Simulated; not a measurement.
The parent structure is Sc in the hcp (Mg type) structure (space group P6_3/mmc, No. 194; relaxed with 0.1 eV smearing).

```yaml
crystal:
  lattice:
    - [3.31794, 0.00000, 0.00000]
    - [-1.65897, 2.87342, 0.00000]
    - [0.00000, 0.00000, 5.18600]
  atoms:
    - { symbol: Sc, position: [0.66667, 0.33333, 0.75000] }
    - { symbol: Sc, position: [0.33333, 0.66667, 0.25000] }
```

Cartesian axes are those of the cell as printed.

Level of theory: DFT with PBE, PAW potentials and a 420 eV plane-wave cutoff, spin-orbit coupling left out.

Strains are applied to the cell and any free atomic positions relax.

One change was made to it. Results:

The pressure (mean of the normal stresses, compression positive) goes from zero to 0.8 GPa; the energy rises by 1.8 meV/atom; the shortest interatomic distance falls by 0.031 Å to 3.193 Å.

Task: Which of these changes matches the shifts?
A. uniaxial strain ε_zz = −3.00 %
B. uniaxial strain ε_zz = +1.00 %
C. uniaxial strain ε_zz = −2.50 %
D. uniaxial strain ε_zz = +0.50 %
E. uniaxial strain ε_zz = −1.50 %

Result: E, uniaxial strain ε_zz = −1.50 %. For comparison, the shortest interatomic distance in the other runs: uniaxial strain ε_zz = −3.00 % gives 3.162 Å; uniaxial strain ε_zz = −2.50 % gives 3.172 Å; uniaxial strain ε_zz = +1.00 % gives 3.245 Å; uniaxial strain ε_zz = +0.50 % gives 3.234 Å.

Stability against distortions was not tested. The final runs are not spin-polarised.
